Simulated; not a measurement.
Point defect I on the S site in monolayer 1H MoS2

Level of theory: PBE, PAW (plane waves to 420 eV). Set-up: 48-site cell; 3×3×1 Γ-centred k-points; start: the S site; no spin–orbit coupling; energies good to tenths of an eV.

Neighbours after relaxation, in Å: of the I atom: Mo 2.83, Mo 2.83, Mo 3.02.

```json
[
 {"charge": "0", "moment (μB)": "1.0", "point group": "Cs", "largest move off a lattice site (Å)": "0.69"}
]
```

Point groups are those of the whole cell at tolerances of 0.03 and 0.1 Å ("near" where only the looser one holds); none is given for unsettled states.

All states together cost very roughly 4 core-hours.
